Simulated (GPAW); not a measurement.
## Several settings converged on a (110) slab of InP (cut from a parent of space group no. 216; 8 atoms in the cell)

```yaml
crystal:
  lattice:
    - [5.85239, 0.00000, 0.00000]
    - [0.00000, 4.13826, 0.00000]
    - [0.00000, 0.00000, 20.20741]
  atoms:
    - { symbol: In, position: [0.00000, 0.25000, 0.44880] }
    - { symbol: In, position: [0.50000, 0.75000, 0.34641] }
    - { symbol: In, position: [0.00000, 0.25000, 0.65359] }
    - { symbol: In, position: [0.50000, 0.75000, 0.55120] }
    - { symbol: P, position: [0.25000, 0.25000, 0.34641] }
    - { symbol: P, position: [0.75000, 0.75000, 0.44880] }
    - { symbol: P, position: [0.25000, 0.25000, 0.55120] }
    - { symbol: P, position: [0.75000, 0.75000, 0.65359] }
```

Base method: LDA (Perdew-Wang 92), GPAW PAW datasets LDA (gpaw-data 1.0.1) (plane waves; GPAW 25.7.0).

Base settings: mode = pw; ecut = 600 eV; xc = LDA; kpts = 2 3 1; mesh shift (steps) = 0 0 0; occupations.name = fermi-dirac; occupations.width = 0.02 eV; nbands = -16; convergence.forces = 0.001 eV/Å; symmetry.symmorphic = false.

The count of work is k-points × plane waves × bands × iterations; it is no time. Core times come from one kind of shared machine, to one figure; runs under 30 s give none.

**The vacuum**

Moved along: nbands, convergence.bands.

The mesh stays at the base's, so the ladder's end is converged at best in this setting alone.

Only quantities that move along the ladder and can be compared are tabulated; the gap is left out on so coarse a mesh.

| vacuum between outermost atoms (Å) | free energy less the last step's (meV/atom) | largest difference of a force vector from the last step's (eV/Å) | count of work / last | core time / last (rough) |
|---|---|---|---|---|
| 3.0 | -121.71 | 1.628 | 0.22 | 0.2 |
| 5.0 | 1.24 | 0.073 | 0.33 | 0.2 |
| 7.0 | 0.36 | 0.010 | 0.31 | 0.3 |
| 10.0 | 0.03 | 0.003 | 0.36 | 0.2 |
| 14.0 | 0.02 | 0.002 | 0.64 | 0.7 |
| 30.0 | 0.00 | 0.000 | 1.0 | 1 |

Smallest vacuum between outermost atoms (Å) that holds the free energy within 2 meV/atom of the last step, with all finer ones: 5.0, at 0.33 of the last step's count of work and about 0.2 of the last step's time; the step before is off by 120 meV/atom.

Smallest vacuum between outermost atoms (Å) that holds the forces within 0.02 eV/Å of the last step, with all finer ones: 7.0, at 0.31 of the last step's count of work and about 0.3 of the last step's time; the step before is off by 0.073 eV/Å.

**The k-point mesh**

Moved along: nbands, convergence.bands.

Only quantities that move along the ladder and can be compared are tabulated.

| kpts | free energy less the last step's (meV/atom) | largest difference of a force vector from the last step's (eV/Å) | count of work / last | core time / last (rough) |
|---|---|---|---|---|
| 1 2 1 | 140.11 | 0.492 | 0.11 | 0.2 |
| 2 3 1 | 35.80 | 0.034 | 0.27 | 0.5 |
| 3 3 1 | 36.80 | 0.065 | 0.24 | 0.2 |
| 4 5 1 | 3.27 | 0.013 | 0.47 | 0.7 |
| 4 6 1 | 0.94 | 0.010 | 0.63 | 0.8 |
| 6 8 1 | 0.00 | 0.000 | 1.0 | 1 |

Coarsest kpts that holds the free energy within 5 meV/atom of the last step, with all finer ones: 4 5 1; the step before is off by 37 meV/atom.

Two neighbours can agree and both be off: 2 3 1 and 3 3 1 differ by 1.00 meV/atom in the free energy, yet lie about 37 meV/atom from the last step.

**The plane-wave cutoff**

Moved along: nbands, convergence.bands.

The mesh stays at the base's, so the ladder's end is converged at best in this setting alone.

Only quantities that move along the ladder and can be compared are tabulated; the gap is left out on so coarse a mesh.

| ecut | free energy less the last step's (meV/atom) | count of work / last | core time / last (rough) |
|---|---|---|---|
| 300 eV | 270.84 | 0.18 | 0.2 |
| 360 eV | 145.41 | 0.23 | 0.1 |
| 420 eV | 54.42 | 0.31 | 0.1 |
| 510 eV | 7.80 | 0.44 | 0.2 |
| 600 eV | 1.25 | 0.64 | 0.6 |
| 720 eV | 0.54 | 0.80 | 0.5 |
| 900 eV | 0.00 | 1.0 | 1 |

Coarsest ecut that holds the free energy within 5 meV/atom of the last step, with all finer ones: 600 eV; the step before is off by 7.8 meV/atom.

On the base run: the starting cell has typed, rounded lattice constants, without a prior relaxation at this level. The slab is cut from that crystal, and its faces are unrelaxed. Its lattice was rescaled by up to half a per cent. Spin polarisation is off, though cut faces can carry moments. In the base run, forces exceed 1 eV/Å.

Left out of this page: 1 run of the series outside the window shown, repeating another row's setting, or not comparable.
